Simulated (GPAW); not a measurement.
Input and output of a self-consistent single point for W2C (P-3m1, 3 atoms in the cell) (GPAW).

Method of the run: PBE, GPAW PAW datasets PBE (gpaw-data 1.0.1) (plane waves; GPAW 25.7.0).

The change in words: lattice scaled by 0.98. Reference geometry:
```
CELL_PARAMETERS angstrom
      3.10167     0.00000     0.00000
     -1.55084     2.68613     0.00000
      0.00000     0.00000     4.72662
ATOMIC_POSITIONS crystal
  W  0.33333 0.66667 0.74633
  W  0.66667 0.33333 0.25367
  C  0.00000 0.00000 0.00000
```

Reference input (self-consistent single point, DFT PBE, plane waves, GPAW PAW datasets PBE (gpaw-data 1.0.1)): mode = pw; ecut = 900 eV; xc = PBE; kpts = 10 10 6; mesh shift (steps) = 0 0 0; occupations.name = methfessel-paxton; occupations.width = 0.1 eV; occupations.order = 0; nbands = -7; convergence.forces = 0.001 eV/Å; symmetry.symmorphic = false; symmetry.tolerance = 0.0005. This run's input differs from it in these lines:

```diff
@@ -5,5 +5,5 @@
 atoms = Atoms(['W', 'W', 'C'],
-              cell=[[3.101672, 0.000000, 0.000000],
-                    [-1.550836, 2.686126, 0.000000],
-                    [0.000000, 0.000000, 4.726618]],
+              cell=[[3.039639, 0.000000, 0.000000],
+                    [-1.519819, 2.632403, 0.000000],
+                    [0.000000, 0.000000, 4.632086]],
               scaled_positions=[[0.333333, 0.666667, 0.746330],
```

The program printed (abridged):

```
     iter     time        total  log10-change:
                         energy   eigst   dens  force
iter:   1 --:--:--   -34.119099
iter:   2 --:--:--   -33.568146   -1.41  -1.12
iter:   3 --:--:--   -32.297136   -0.85  -1.17
iter:   4 --:--:--   -32.270189   -2.47  -1.52
iter:   5 --:--:--   -32.297256   -1.49  -1.57
iter:   6 --:--:--   -32.281832   -1.78  -1.90
iter:   7 --:--:--   -32.255672   -2.66  -2.10
iter:   8 --:--:--   -32.254161   -3.58  -2.50
iter:   9 --:--:--   -32.252791c  -3.59  -2.77
iter:  10 --:--:--   -32.251736c  -3.66  -2.87
iter:  11 --:--:--   -32.251737c  -5.21  -3.66
iter:  12 --:--:--   -32.251711c  -5.93  -3.66
iter:  13 --:--:--   -32.251715c  -6.54  -3.81
iter:  14 --:--:--   -32.251718c  -6.97  -3.75
iter:  15 --:--:--   -32.251719c  -7.58c -3.71
iter:  16 --:--:--   -32.251709c  -5.97  -3.70
iter:  17 --:--:--   -32.251710c  -6.53  -3.88
iter:  18 --:--:--   -32.251711c  -7.11  -3.94
iter:  19 --:--:--   -32.251712c  -7.34  -3.96
iter:  20 --:--:--   -32.251716c  -6.76  -4.01c
iter:  21 --:--:--   -32.251715c  -8.27c -4.65c
iter:  22 --:--:--   -32.251714c  -7.73c -4.76c -2.85
iter:  23 --:--:--   -32.251714c  -9.25c -4.91c -3.10c
Converged after 23 iterations.

Dipole moment: (0.000000, -0.000000, -0.000000) |e|*Ang

Energy contributions relative to reference atoms: (reference = -878570.971426)

Kinetic:        +28.430715
Potential:      -30.357956
External:        +0.000000
XC:             -30.336656
Entropy (-ST):   -0.013068
Local:           +0.018716
SIC:             +0.000000
--------------------------
Free energy:    -32.258248
Extrapolated:   -32.251714

Showing only first 2 kpts
 Kpt  Band  Eigenvalues  Occupancy
  0    14     13.63173    2.00000
  0    15     13.63175    2.00000
  0    16     13.91947    2.00000
  0    17     13.91949    2.00000

  1    14     13.30939    2.00000
  1    15     13.30941    2.00000
  1    16     14.28126    2.00000
  1    17     14.28128    2.00000

Fermi level: 14.99960

No gap
No difference between direct/indirect transitions
Energy (eV): -32.251714

Forces in eV/Ang:
  0 W    -0.00000    0.00000   -0.30361
  1 W     0.00000   -0.00000    0.30361
  2 C     0.00000    0.00000    0.00000

Stress tensor:
    -0.049375     0.000000     0.000000
     0.000000    -0.049375     0.000000
     0.000000     0.000000    -0.061225
Stress (GPa, Voigt): [-7.9107 -7.9107 -9.8094  0.      0.      0.    ]
```

The run converged in 23 iterations. GPAW prints stress with tension positive. Against the reference run the free energy falls by 9.0 meV/atom and the largest force goes from 0.225 to 0.304 eV/Å.

The starting cell comes from a database of computed structures (which also holds hypothetical and non-ambient phases and stackings), without a prior relaxation at this level. Its lattice was rescaled by a random factor within 2.5 % of one. For this run, on top of that: lattice scaled by 0.98. Spin polarisation is off.

Cost on one core of a shared machine: roughly 3 min.
